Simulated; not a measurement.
Take Ge in the diamond structure (space group Fd-3m, No. 227; a = 5.7617 Å) as the base. Axes: x, y, z lie along the cube axes.

Computed with PBE, no spin-orbit coupling.

Strains are applied to the cell and any free atomic positions relax.

One change was made to it. Results:

| quantity | base | after |
|---|---|---|
| energy relative to the base (free energy F) | 0 meV/atom | +0.2 meV/atom |
| pressure (mean of the normal stresses, compression positive) | 0.0 GPa | 0.3 GPa |
| shortest interatomic distance | 2.495 Å | 2.491 Å |

Q: What was done to the base?
A) uniaxial strain ε_zz = +2.00 %
B) uniaxial strain ε_zz = +2.50 %
C) uniaxial strain ε_zz = −0.50 %
D) uniaxial strain ε_zz = −3.00 %

A: C, uniaxial strain ε_zz = −0.50 %. For comparison, the energy relative to the base in the other runs: uniaxial strain ε_zz = −3.00 % gives +7.1 meV/atom; uniaxial strain ε_zz = +2.00 % gives +3.0 meV/atom; uniaxial strain ε_zz = +2.50 % gives +4.7 meV/atom.

No phonon test of stability was made.
